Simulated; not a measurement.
# F on the 1x1 (001) (indexed on the two-atom tetragonal cell) surface of TiAl (cut with top plane Ti), one in a 2x2 cell, started at the site 'hollow Ti-Ti-Ti-Ti over Al at depth 1.9 Å'

The numbers are results of PBE (plane waves to 420 eV, PAW), not measurements.

Model: 21-atom slab, 7.9 Å thick at the start under the adsorbate (thin: gaps and levels are the slab's own), 5x5x1 mesh, Fermi-Dirac 0.1 eV, dipole correction, 8 atoms held, the rest relaxed; start symmetry kept, larger cells not searched; no spin, no spin-orbit, no U, no dispersion correction. At the end it is bonded to 4 Ti. In PBE this state lies 0.07 eV over the lowest of the starts that converged ('bridge Ti-Ti (span 2.8 Å)').

The adsorption energy against ½ F2(g) comes out as -4.93 eV. The work function of the top face comes out as 3.98 eV, the change of the work function is -0.41 eV and the change of the step from the bottom to the top vacuum level, against the clean slab is -0.41 eV. The energy released by relaxation comes out as 0.082 eV and the height of the binding atom over the mean of the host atoms within 0.3 Å of the top one comes out as 114.0 pm. The nearest host atoms of the binding atom are four Ti, each at 2.30 Å. The largest move of a host atom comes out as 0.04 Å. The cost is about 2.5 core-minutes (a rough figure).

A negative adsorption energy means that the adsorbate is more stable on the surface than in its reference.
